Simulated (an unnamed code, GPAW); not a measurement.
A GPAW input for a self-consistent single point of ZnInGaO₄ (R3m, 7 atoms in the cell) (DFT PBE, plane waves, GPAW PAW datasets PBE (gpaw-data 1.0.1)):

```python
from ase import Atoms
from ase.units import GPa
from gpaw import GPAW, PW, FermiDirac

atoms = Atoms(['In', 'Ga', 'Zn', 'O', 'O', 'O', 'O'],
              cell=[[1.678143, 0.968877, 8.851634],
                    [-1.678143, 0.968877, 8.851634],
                    [0.000000, -1.937753, 8.851634]],
              positions=[[0.000000, 0.000000, 0.000000],
                         [0.000000, 0.000001, 20.789833],
                         [0.000000, 0.000000, 5.765069],
                         [-0.000000, 0.000001, 23.150564],
                         [-0.000000, 0.000000, 3.404338],
                         [-0.000000, 0.000001, 18.779627],
                         [-0.000000, 0.000000, 7.775275]],
              pbc=True)

calc = GPAW(mode=PW(900),
            xc='PBE',
            kpts=(7, 7, 7),
            occupations=FermiDirac(0.1),
            nbands=-13,
            symmetry={'symmorphic': False, 'tolerance': 0.0005},
            maxiter=150)

atoms.calc = calc

energy = atoms.get_potential_energy()
print('Energy (eV):', round(energy, 6))
forces = atoms.get_forces()
print('Forces (eV/Ang):')
print(forces.round(5))
stress = atoms.get_stress()
print('Stress (GPa, Voigt):', (stress / GPa).round(4))
```

Question: Translate this input to the unnamed code.

Answer: One input that does it (others would too):

Unnamed-code input:
```yaml
# ZnInGaO4
crystal:
  lattice:
    - [1.67814300, 0.96887700, 8.85163400]
    - [-1.67814300, 0.96887700, 8.85163400]
    - [0.00000000, -1.93775300, 8.85163400]
  atoms:
    - { symbol: In, position: [0.00000000, 0.00000000, 0.00000000] }
    - { symbol: Ga, position: [0.78290000, 0.78290000, 0.78290000] }
    - { symbol: Zn, position: [0.21710000, 0.21710000, 0.21710000] }
    - { symbol: O, position: [0.87180000, 0.87180000, 0.87180000] }
    - { symbol: O, position: [0.12820000, 0.12820000, 0.12820000] }
    - { symbol: O, position: [0.70720000, 0.70720000, 0.70720000] }
    - { symbol: O, position: [0.29280000, 0.29280000, 0.29280000] }
kpoints:
  mp_grid:
    grid: [7, 7, 7]
hamiltonian:
  xc: pbe
  pseudopotentials:
    paw: { folder: ./paw }
    kind: paw
scf:
  occupations:
    method: fermi_dirac
    width: 0.1 eV
output:
  forces: true
  eigenvalues: true
  stress: true
```

Basis settings and potentials, where a program has them, do not carry over. This input uses DFT, PBE, plane waves, PAW files.

The starting cell was generated: these elements placed on a structure prototype, without a prior relaxation; it need not be a known phase or ordering of this composition. Its lattice was rescaled by a random factor within 2.5 % of one.
